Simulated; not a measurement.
## A self-consistent single point of Ni (Im-3m, 1 atom in the cell) with the unnamed code

Method of the run: LDA (PW92), default PAW files made with PBE (plane waves; the unnamed code).

This input was run:

Unnamed-code input:
```yaml
crystal:
  lattice:
    - [-1.390634, 1.390634, 1.390634]
    - [1.390634, -1.390634, 1.390634]
    - [1.390634, 1.390634, -1.390634]
  atoms:
    - { symbol: Ni, position: [0.000000, 0.000000, 0.000000], spin: 2.0 }
basis:
  ecutwfc: 420.0 eV
kpoints:
  mp_grid: { grid: [16, 16, 16] }
hamiltonian:
  xc: lda
  pseudopotentials: { kind: paw }
magnetization:
  spin_polarized: true
scf:
  occupations: { method: fermi_dirac, width: 0.1 eV }
output:
  forces: true
  eigenvalues: true
  stress: true
```

Output, abridged:

```
WARN dft: RAYON_NUM_THREADS=1 ignored (pool sized by the plan → 1); use --threads N
Pseudopotentials: kind: paw
Pseudopotential: Ni, paw, valence charge 18
Crystal: 1 atoms, lattice volume = 10.757 Å³
Basis set: ecut = 420 eV, 201 PW (Γ)
Bands: 14, of which v1, the nominal top of the filled ones, is band 9 counted from 1 (8 counted from 0)
Symmetry: 48 space group operations
Space group: Im-3m (ITA 229), of the structure as read, at distance tolerance 2.2e-5 Å
Magnetic group: BNS 229.140 (UNI 1642), of the structure as read, at distance tolerance 2.2e-5 Å
k-points: 145 of 4096
PAW frozen core: Ni, regenerated for the run's functional, and the local potential with it
Initial density: superposition of atomic densities (chi_scale 0.1, normalization cell)
Starting moments: Σ|m| = 2 μB on 1 of 1 site
Initial wavefunctions: pseudopotential atomic-orbital guess
Eigensolver: davidson
Functional: x = slater, c = lda
SCF iter   1: F=—  HF=-5772.711145 eV  |F-HF|=—  |Δ(HF+E_count)|=         —  Δρ=2.06e-1 (↑2.06e-1 ↓9.74e-2)  dr2=9.05e-1  dr2_m=2.21e0  M=0.834 μB ∫|m|=0.862 μB  β_m=0.30  ethr=3.10e-3  ⟨swp⟩=5.1  Hψ=21060  notcnv=0
Mixer restart at iter 1: flushing history
all-band conjugate gradients solve this SCF's bands
preconditioner: auto → none
SCF iter   2: F=—  HF=-5772.437143 eV  |F-HF|=—  |Δ(HF+E_count)|=   2.74e-1  Δρ=1.62e-1 (↑8.81e-2 ↓1.62e-1)  dr2=3.43e-1  dr2_m=1.51e0  M=0.708 μB ∫|m|=0.738 μB  β_m=0.44  ethr=3.10e-3  ⟨swp⟩=2.6  Hψ=9084  notcnv=0  defer=70
SCF iter   3: F=—  HF=-5772.942755 eV  |F-HF|=—  |Δ(HF+E_count)|=   5.06e-1  Δρ=9.37e-2 (↑9.37e-2 ↓6.92e-2)  dr2=3.92e-2  dr2_m=6.51e-1  M=0.658 μB ∫|m|=0.692 μB  β_m=0.60  ethr=1.91e-3  ⟨swp⟩=2.8  Hψ=8185  notcnv=0  defer=69
SCF iter   4: F=—  HF=-5773.265913 eV  |F-HF|=—  |Δ(HF+E_count)|=   3.23e-1  Δρ=2.25e-2 (↑3.57e-3 ↓2.25e-2)  dr2=3.11e-2  dr2_m=1.38e-2  M=0.509 μB ∫|m|=0.551 μB  β_m=0.73  ethr=2.18e-4  ⟨swp⟩=2.0  Hψ=7202  notcnv=0  defer=82
SCF iter   5: F=—  HF=-5773.273025 eV  |F-HF|=—  |Δ(HF+E_count)|=   7.11e-3  Δρ=3.09e-3 (↑3.07e-3 ↓3.09e-3)  dr2=5.54e-6  dr2_m=9.31e-4  M=0.481 μB ∫|m|=0.521 μB  β_m=0.87  ethr=1.73e-4  ⟨swp⟩=2.4  Hψ=6546  notcnv=0  defer=83
SCF iter   6: F=—  HF=-5773.272959 eV  |F-HF|=—  |Δ(HF+E_count)|=   6.59e-5  Δρ=1.34e-3 (↑1.34e-3 ↓1.06e-3)  dr2=3.49e-4  dr2_m=3.77e-6  M=0.474 μB ∫|m|=0.512 μB  β_m=0.93  ethr=3.08e-8  ⟨swp⟩=2.6  Hψ=8424  notcnv=0  defer=87
SCF iter   7: F=—  HF=-5773.272985 eV  |F-HF|=—  |Δ(HF+E_count)|=   2.65e-5  Δρ=2.12e-4 (↑2.12e-4 ↓1.05e-4)  dr2=8.35e-7  dr2_m=2.42e-6  M=0.474 μB ∫|m|=0.512 μB  β_m=0.94  ethr=3.08e-8  ⟨swp⟩=2.2  Hψ=6913  notcnv=0  defer=83
SCF iter   8: F=—  HF=-5773.272985 eV  |F-HF|=—  |Δ(HF+E_count)|=   3.65e-7  Δρ=3.10e-5 (↑3.10e-5 ↓1.89e-5)  dr2=1.52e-7  dr2_m=5.26e-9  M=0.475 μB ∫|m|=0.512 μB  β_m=0.97  ethr=4.64e-9  ⟨swp⟩=1.0  Hψ=4074  notcnv=0  defer=83
SCF iter   9: F=—  HF=-5773.272985 eV  |F-HF|=—  |Δ(HF+E_count)|=   8.29e-9  Δρ=3.84e-6 (↑3.84e-6 ↓5.15e-7)  dr2=9.31e-10  dr2_m=3.78e-10  M=0.475 μB ∫|m|=0.512 μB  β_m=0.99  ethr=8.45e-10  ⟨swp⟩=2.1  Hψ=5290  notcnv=0  defer=83
SCF iter  10: F=-5773.272985 eV  HF=-5773.272985 eV  |F-HF|=1.00e-11  |Δ(HF+E_count)|=  1.87e-10  Δρ=3.01e-7 (↑3.01e-7 ↓1.81e-7)  dr2=1.43e-11  dr2_m=5.55e-13  M=0.475 μB ∫|m|=0.512 μB  ethr=5.17e-12  ⟨swp⟩=2.7  Hψ=12827  notcnv=0
SCF 1 converged in 10 iterations: F = -5773.272985 eV  dr2 = 1.43e-11
SCF converged after 10 iterations
Magnetization: 0.4745 μB (9.2373 up, 8.7627 down)
Absolute magnetization: 0.5129 μB (∫|ρ↑−ρ↓|, with the PAW one-centre terms)
Spin contamination: 0.0027 ħ² per cell (⟨S²⟩ above its minimum at these occupations)
Per-site moments (μB) at R_I (Å): [(0.4924979409107337, 0.9935676063772544)]
Free energy (F): -5773.272985 eV
Harris-Foulkes:  -5773.272985 eV  (|F-HF|=1.00e-11)
Internal energy: -5773.211337 eV  (E = F + TS)
E sigma→0 (E₀):  -5773.242161 eV
Entropy (-TS):   -0.061648 eV (-61.648 meV/atom)
Fermi energy:    17.850587 eV
--- Per-component energies (eV) ---
  E_band       = -282.884300
  E_kinetic    = 283.278349
  E_local      = -3421.736477  (includes V_loc(G=0)·N_el)
  E_nonlocal   = 639.133928
  E_hartree    = 1425.925209
  E_xc         = -84.580902
  E_vxc        = -109.491528  (∫ρ·V_xc dr)
  E_paw        = -1563.319024  (= ΣΔE_a)
  E_vpaw       = -525.919069  (= ΣTr[D̂ρ^β])
  E_aug_tail   = 0.000369  (compensation charges beyond the density's cutoff)
  E_ewald      = -3052.346908
  E_core_change = 0.434120  (= ΣΔE_core)
  E_smearing   = -0.061648  (= −TS)
  E_closure    = -0.000000  (closes the sum)
  Σ components = -5773.272985   (vs F -5773.272985, Δ=0.00e0)
--- Forces (eV/Å), atoms counted from 1 ---
  atom   1  Ni     0.00000000    -0.00000000    -0.00000000
  max |Σ_I F_I| component: 5.34e-32 eV/Å
--- Stress (GPa, compression-positive) ---
      -13.104336      -0.000000       0.000000
       -0.000000     -13.104336       0.000000
        0.000000       0.000000     -13.104336
  P = ⅓ Tr σ = -13.1043 GPa (-131.043 kbar)
  The stress holds the Pulay correction. Without it, at fixed plane waves, as pw.x and ABINIT print it: P = -13.2034 GPa
--- Band table (eV; the first three rows and the last of 290) ---
  k-point 0 ↑: bands = ["-84.6741", "-45.3494", "-45.3494", "-45.3494", "8.7797", "15.5761", "15.5761", "15.5761", "16.9913", "16.9913", "44.2515", "44.2515", "44.2515", "49.0339"]
  k-point 1 ↑: bands = ["-84.6726", "-45.3587", "-45.3526", "-45.3493", "8.9431", "15.5380", "15.5735", "15.6522", "16.9526", "16.9943", "42.9158", "43.9386", "44.0147", "47.9719"]
  k-point 2 ↑: bands = ["-84.6682", "-45.3851", "-45.3617", "-45.3492", "9.4239", "15.4302", "15.5557", "15.8731", "16.8626", "17.0042", "40.0751", "42.8635", "43.4857", "45.7073"]
  k-point 144 ↓: bands = ["-84.0127", "-44.9596", "-44.9596", "-44.9596", "13.9072", "13.9072", "18.2423", "18.2423", "18.2423", "27.6345", "27.6345", "27.6345", "33.8012", "33.8012"]
```

The run converged in 10 iterations.

This is bcc nickel, not the fcc phase that is stable at ambient conditions. The starting cell comes from a database of computed structures, without a prior relaxation at this level. Its lattice was rescaled by up to half a per cent. The run is ferromagnetic. The starting moment of 2 μB was only a guess, and it settled at about 0.47 μB per atom, a small moment as is usual for nickel, an itinerant magnet. With a pressure of about -13 GPa the cell is away from its equilibrium volume at this level. The unnamed code's pressure includes its estimate of the finite-basis (Pulay) stress.
